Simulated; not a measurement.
# Step by step: energy of the reaction between neutral defects in SiC (4H, P6₃mc)

Subject: the energy of the reaction between neutral defects in SiC (4H, P6₃mc). Reaction: cell B + Si (diamond) → cell A. Negative: the products are lower in energy.

A: a supercell of 72 sites of SiC (4H, P6₃mc) with Al off the lattice sites (3 C at 1.93 Å and 6 Si at 2.31–2.39 Å); an odd number of electrons; spin state with PBE: no moments.

B: a supercell of 72 sites of SiC (4H, P6₃mc) with Al on a Si site (4 C at 1.98 Å); an odd number of electrons; spin state with PBE: no moments.

Method: PAW, neutral cells at 0 K with nuclei at rest, on structures from PBE. The program runs with its PAW set soft_1. Other levels take these structures. The lattices are those relaxed with PBE, so at other levels the solids can be strained, which adds to the spread. Larger cells are relaxed from a start prepared with the learned potential CHGNet, on a coarser mesh till forces fall under 0.03 eV/Å, which some starts already meet. A D4 dispersion term was computed beside r2SCAN and is taken off here; RPBE was run without one. Space groups of crystals are read within 0.01 Å. Cell B has symmetry P3m1 within 0.02 Å and got no random move, so less symmetric positions, which may lie lower, weren't tried.

Total energies of the cells in eV, at zero smearing width. They compare only within one column; the weights balance every element.

| cell | atoms | weight | r2SCAN | RPBE |
|---|---|---|---|---|
| A: SiC:Al_i | 73 | +1 | -32619.12832 | -32625.03220 |
| B: SiC:Al_Si | 72 | −1 | -31987.47445 | -31993.25202 |
| Si (diamond) | 2 | −1/2 | -1278.12992 | -1277.80685 |

r2SCAN: (-32619.12832) − (-31987.47445) − 1/2 × (-1278.12992) = 7.411 eV.

RPBE: (-32625.03220) − (-31993.25202) − 1/2 × (-1277.80685) = 7.123 eV.

What follows from the r2SCAN value: Per mole of the reaction as written, 7.411 eV × 96.485 = 715.1 kJ.
